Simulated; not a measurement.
Partial pair distribution functions of a relaxed model of amorphous Ge12N12Te36, broadened by 0.06 Å; density 5.96 g/cm³. Level of theory: PBE-D3(BJ), scalar-relativistic without spin-orbit coupling, PAW (unnamed code default set, large-core Te) (plane waves to 420 eV).

Preparation: random packing, a CHGNet melt and quench, and a DFT relaxation. N atoms were pushed apart under 1.9 Å during the dynamics, to hinder bonds among them. The hot cell started wider than the set density and was brought back towards it in steps. It is the lowest in DFT energy of 3 quenches. It is a model cell: composition and starting density were chosen by hand, and all elements were melted together. The geometry includes D3(BJ) dispersion. Its density started from a set value of 5.63 and ended at 5.96 g/cm³. Cooling (nominally 150 K/ps over its main leg) ran many orders faster than in experiment, which tends to leave more defects and strain. Values belong to this one cell and scatter from quench to quench. Volume and shape were free in the relaxation. On a 2×2×2 Γ-centred mesh force components of up to 0.24 eV/Å stay, since the relaxation ran on one k-point at (1/4, 1/4, 1/4).

| r (Å) | g Te-Te | g Ge-N | g Ge-Ge | g N-N |
|---|---|---|---|---|
| 1.60 | 0.00 | 0.00 | 0.00 | 0.00 |
| 1.70 | 0.00 | 0.91 | 0.00 | 0.00 |
| 1.80 | 0.00 | 17.85 | 0.00 | 0.00 |
| 1.90 | 0.00 | 31.72 | 0.00 | 0.00 |
| 2.00 | 0.00 | 9.29 | 0.00 | 0.00 |
| 2.10 | 0.00 | 1.90 | 0.00 | 0.00 |
| 2.20 | 0.00 | 0.94 | 0.00 | 0.00 |
| 2.30 | 0.00 | 0.06 | 0.00 | 0.00 |
| 2.40 | 0.00 | 0.00 | 0.00 | 0.38 |
| 2.50 | 0.00 | 0.00 | 0.00 | 3.43 |
| 2.60 | 0.00 | 0.00 | 0.01 | 4.02 |
| 2.70 | 0.10 | 0.22 | 0.53 | 2.65 |
| 2.80 | 1.21 | 0.74 | 2.33 | 4.65 |
| 2.90 | 2.42 | 0.36 | 3.36 | 7.75 |
| 3.00 | 1.70 | 0.64 | 3.17 | 7.57 |
| 3.10 | 1.41 | 0.17 | 2.56 | 7.19 |
| 3.20 | 1.38 | 0.48 | 3.48 | 4.14 |
| 3.30 | 1.27 | 0.38 | 5.46 | 1.53 |
| 3.40 | 1.44 | 0.52 | 5.11 | 1.10 |
| 3.50 | 1.23 | 0.62 | 1.62 | 0.93 |
| 3.60 | 0.77 | 1.50 | 0.79 | 0.75 |
| 3.70 | 0.89 | 1.45 | 0.49 | 0.86 |
| 3.80 | 1.32 | 1.54 | 0.02 | 0.20 |
| 3.90 | 1.27 | 2.17 | 0.00 | 0.52 |
| 4.00 | 1.06 | 1.28 | 0.00 | 0.54 |
| 4.10 | 1.38 | 0.87 | 0.07 | 0.46 |
| 4.20 | 1.33 | 1.84 | 1.20 | 0.51 |
| 4.30 | 1.44 | 2.51 | 2.07 | 0.04 |
| 4.40 | 1.20 | 2.67 | 0.45 | 0.00 |
| 4.50 | 1.20 | 1.41 | 0.34 | 0.21 |
| 4.60 | 0.95 | 1.76 | 0.45 | 1.29 |
| 4.70 | 1.27 | 1.64 | 0.04 | 0.94 |
| 4.80 | 1.07 | 0.74 | 0.00 | 1.17 |
| 4.90 | 0.69 | 0.50 | 0.01 | 2.46 |
| 5.00 | 0.51 | 0.40 | 0.36 | 0.80 |
| 5.10 | 0.82 | 0.20 | 0.85 | 0.86 |
| 5.20 | 1.03 | 0.40 | 0.72 | 2.03 |
| 5.30 | 0.94 | 0.53 | 1.28 | 1.19 |
| 5.40 | 0.88 | 0.32 | 0.56 | 0.60 |

Within 3.23 Å each Te has 2.00 Te neighbours on average.
